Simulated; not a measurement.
Start from HgSe in the zinc blende structure (space group F-43m, No. 216).

```xyz
2
Lattice="0.0000 3.0664 3.0664 3.0664 0.0000 3.0664 3.0664 3.0664 0.0000" Properties=species:S:1:pos:R:3 pbc="T T T"
Hg     0.0000     0.0000     0.0000
Se     1.5332     1.5332     1.5332
```

Cartesian axes are those of the cell as printed.

Calculations: unnamed code, PBEsol, PAW, cutoff 420 eV, spin-orbit coupling left out.

Base values:

```
Property                        Result
-----------------------------  -------
Pressure                       0.0 GPa
Shortest interatomic distance  2.656 Å
```

Modification: tensor shear ε_xy = +2.00 % (engineering shear γ = 0.0400), atoms relaxed at fixed cell.

Question: Estimate the effect on the valley order.

Answer: The valley order (the lowest conduction-band minima on the path, energy above the VBM, named in the base's zone) comes out as Γ 0.02 eV; L along [1-1-1] 0.84 eV; L along [111] 1.14 eV. The unstrained base has no gap at this level: its highest filled and lowest empty bands touch at Γ, and the shear splits them there. The Γ entry is thus one of these split levels, not the conduction valley of an ordinary semiconductor.

Question: How does this affect the largest internal atomic displacement?

Answer: The largest internal atomic displacement is 0.030 Å.

Question: Predict the new energy relative to the base.

Answer: The energy rises by 3.2 meV/atom.

Question: How does this affect the pressure?

Answer: The pressure (mean of the normal stresses, compression positive) is still 0.0 GPa.

Question: Estimate the effect on the shortest interatomic distance.

Answer: The shortest interatomic distance stays essentially unchanged (2.655 Å against 2.656 Å in the base).

Spin-orbit coupling, missing from the scalar runs, can matter with Hg. The cells carry an imposed strain or load. Whether these cells are dynamically stable was not tested. The final runs are not spin-polarised.
